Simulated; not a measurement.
The parent structure is Bi₂Se₃ in the Bi2Te3 type structure (space group R-3m, No. 166; a = 4.081 Å, c = 27.666 Å (hexagonal axes)).

Computed with PBEsol-D3(BJ)/PAW, without spin-orbit coupling.

For the base:

| Item | Value |
|---|---|
| Lattice parameter a | 4.081 Å |
| c/a ratio | 6.778 |

The change: a hydrostatic pressure of 30 GPa.

What does the calculation give for the lattice parameter a and c/a ratio after the change?

The lattice parameter a decreases by 0.659 Å (4.081 Å → 3.422 Å); the c/a ratio rises by 1.5680, from 6.778 to 8.347.

A case with no gap was solved on a k-mesh chosen for an insulator, which is coarse for it. From pressure 30 GPa on, the axis ratios lie over 15 % from the base's, so this is no plain elastic compression of the layered phase: the cell has collapsed to a differently bonded structure of the same space group, in which c is longer (28.56 Å) and the Se–Se contacts between the layers have shortened from 3.28 to 2.69 Å. Load acts through the strain it causes; cell and atoms are relaxed under it. Stability against distortions was not tested. Competing high-pressure phases were not computed. The final runs are not spin-polarised.
